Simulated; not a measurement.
The parent structure is Ge in the diamond structure (space group Fd-3m, No. 227; a = 5.7622 Å). Axes: x, y, z lie along the cube axes.

The values are results of PBE, no spin-orbit coupling, earlier PAW set, not measurements.

Base values:

| Item | Result |
|---|---|
| Pressure | 0.0 GPa |
| Band gap | zero |
| Shortest interatomic distance | 2.495 Å |

It is then changed as follows: the cell is stretched by 0.54 % along z with no lateral relaxation, atoms relaxed at fixed cell.

Task: What does the calculation give for the pressure after the change?

Result: The pressure (mean of the normal stresses, compression positive) goes from zero to -0.3 GPa.

Task: Predict the new energy relative to the base.

Result: The energy stays essentially unchanged.

Task: Estimate the effect on the band gap.

Result: The band gap remains zero.

Task: What happens to the shortest interatomic distance?

Result: The shortest interatomic distance goes up by 0.0045 Å (2.495 Å → 2.500 Å).

The cells carry an imposed strain or load. Whether these cells are dynamically stable was not tested. A zero or small gap of Ge can be the functional's error rather than a property of the material.
